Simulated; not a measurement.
Structure of amorphous Zr20O42Sn (periodic cell):

```
CELL_PARAMETERS angstrom
      9.58936     0.09242     0.10596
      0.09242     8.91439     0.01580
      0.10596     0.01580     9.51349
ATOMIC_POSITIONS crystal
  Zr 0.67832 0.28000 0.33456
  Zr 0.39974 0.77753 0.96135
  Zr 0.27043 0.98008 0.63710
  Zr 0.24800 0.72600 0.34990
  Zr 0.70872 0.70038 0.80592
  Zr 0.87142 0.36405 0.07294
  Zr 0.51060 0.41275 0.92128
  Zr 0.19937 0.34303 0.78167
  Zr 0.88547 0.58421 0.43224
  Zr 0.89046 0.95383 0.20174
  Zr 0.32516 0.27641 0.38181
  Zr 0.96843 0.03024 0.83906
  Zr 0.22962 0.12781 0.05528
  Zr 0.86845 0.38882 0.72325
  Zr 0.56722 0.89812 0.45370
  Zr 0.61083 0.19548 0.65439
  Zr 0.46488 0.56418 0.58400
  Zr 0.60221 0.07647 0.04322
  Zr 0.05449 0.69406 0.04694
  Zr 0.08493 0.69490 0.69348
  O  0.18818 0.20674 0.24269
  O  0.29594 0.71026 0.59173
  O  0.80785 0.04779 0.99854
  O  0.94125 0.79860 0.85175
  O  0.05630 0.99159 0.04185
  O  0.00695 0.50793 0.15288
  O  0.07463 0.65644 0.46716
  O  0.65586 0.30982 0.06762
  O  0.39323 0.99121 0.05581
  O  0.31525 0.32835 0.98135
  O  0.33636 0.92787 0.42041
  O  0.61280 0.73379 0.60759
  O  0.60613 0.86537 0.91671
  O  0.75180 0.49264 0.26353
  O  0.13559 0.56984 0.87327
  O  0.30990 0.49687 0.39733
  O  0.81808 0.15931 0.72182
  O  0.68782 0.09024 0.46638
  O  0.25256 0.19974 0.57069
  O  0.54146 0.18297 0.85961
  O  0.64797 0.42128 0.72797
  O  0.06334 0.92726 0.64227
  O  0.53304 0.60016 0.06573
  O  0.84047 0.75775 0.10070
  O  0.49795 0.69576 0.36077
  O  0.49571 0.19959 0.25789
  O  0.49247 0.62757 0.81495
  O  0.98628 0.28702 0.90227
  O  0.26296 0.70691 0.12204
  O  0.05807 0.82699 0.25604
  O  0.63745 0.92980 0.21792
  O  0.52886 0.34430 0.49313
  O  0.85670 0.19133 0.23285
  O  0.80615 0.51808 0.91237
  O  0.86586 0.63084 0.64969
  O  0.06350 0.43454 0.64950
  O  0.25559 0.83590 0.82683
  O  0.48898 0.00754 0.63549
  O  0.81750 0.37863 0.50278
  O  0.77842 0.77497 0.38155
  O  0.18241 0.11570 0.82401
  O  0.38611 0.40496 0.72385
  Sn 0.65773 0.69214 0.20553
```

Methods: PBE, scalar-relativistic without spin-orbit coupling; r2SCAN, scalar-relativistic without spin-orbit coupling; HSE06, scalar-relativistic without spin-orbit coupling. Neutral PBE cell, which sets geometry, pressure and energy: sampling: a 2×2×2 Γ-centred mesh; Fermi-Dirac width 0.02 eV; no spin polarisation. Exact exchange is cut at the faces of this 9 Å cell, which leaves hybrid gaps a finite-size error.

Preparation: random packing, a CHGNet melt and quench, and a DFT relaxation. O atoms were pushed apart during the dynamics, to hinder bonds among them. The hot cell started wider than the set density and was brought back towards it in steps. It is the lowest in DFT energy of 2 quenches. It is a model cell: composition and starting density were chosen by hand, and all elements were melted together. No dispersion term was used. The quench was far faster than any real one, so the model tends to hold more defects than a real film. One small periodic cell is one sample of the glass; other quenches scatter about these values. The volume was held where the preparation left it and the shape relaxed.

Give the pressure, the energy against reference phases and the spacing of the highest filled and lowest empty levels.


The pressure on a 2×2×2 Γ-centred mesh comes out as -0.55 GPa and the largest force and stress component on that mesh (the relaxation ran on the zone centre alone) is 0.13 eV/Å and 0.6 GPa. The energy relative to monoclinic ZrO2 + rutile SnO2 (lowest mix at this level among the phases computed, not always the ambient ones) is 0.206 eV/atom. The level gap on a 2×2×2 Γ-centred mesh (PBE) comes out as 3.05 eV and the level gap at the zone centre (PBE) is 3.07 eV. The level gap at the zone centre (r2SCAN) is 3.55 eV and the level gap at the zone centre (HSE06) is 4.62 eV. The distance between the nearest levels spread over more than a fifth of the atoms or a third of the atoms of their main element (six at least) (PBE, zone centre) is 3.38 eV.

At PBE and the zone centre, how localised are the states just below and above the Fermi level (participation number: the atoms over which a state spreads)?

The highest filled state is spread over 4.7 atoms' worth, largest on O50, with weights by element (charge in smoothed Voronoi cells) O 0.94, Zr 0.05, Sn 0.00. The lowest empty state is spread over 16.3 atoms' worth, largest on Sn63, with weights by element (charge in smoothed Voronoi cells) Zr 0.44, O 0.42, Sn 0.14.

At PBE the levels at the filled edge of the gap are localised (band-tail or defect states), and the nearest spread-out levels lie 3.4 eV apart at the zone centre.

Bonds are counted up to Zr-Zr 3.41 Å, Zr-O 2.74 Å, Zr-Sn 3.23 Å, O-O 1.58 Å, O-Sn 2.46 Å, Sn-Sn 3.06 Å. Two cations that share two anions don't count as bonded, nor two that share one unless they lie closer than Zr-Zr 3.32 Å, Zr-Sn 3.15 Å, Sn-Sn 2.97 Å.

Added carriers, by PBE, scalar-relativistic without spin-orbit coupling run with an electronic-structure code on the zone centre alone. Charged cells keep the cell fixed and stand in a uniform background, with no image correction, at a width of 0.01 eV; where the count is odd the moment is locked at 1 μB, unless the neutral cell bore moments. Each starts from the undistorted neutral geometry alone. PBE's self-interaction favours spread-out carriers, so it can miss traps that a hybrid finds.

What happens at PBE when the cell takes an extra electron and the atoms relax?

Relaxation lowers the charged cell by 0.63 eV. The largest moves are O51 0.58 Å, O43 0.46 Å, Zr1 0.32 Å, O46 0.28 Å. The level that holds the added charge spreads over 7.0 atoms' worth, most on Sn63 (weight 0.32): a partly localised carrier. Bonds broken: Zr18-O46, O51-Sn63. Bonds formed: Zr1-O51, Zr9-O26. Made neutral again at that geometry, the cell lies +1.23 eV from the neutral start.

What happens at PBE when the cell takes a hole and the atoms relax?

Relaxation lowers the charged cell by 0.34 eV. The largest moves are O25 0.18 Å, O50 0.16 Å, O27 0.14 Å, Zr4 0.12 Å. The level that was emptied spreads over 3.2 atoms' worth, most on O50 (weight 0.51): a localised (trapped) carrier, which neighbours of that atom can share. No bond crosses its cut-off with a change of over 0.15 Å (metal-metal contacts aside). Made neutral again at that geometry, the cell lies +0.72 eV from the neutral start.
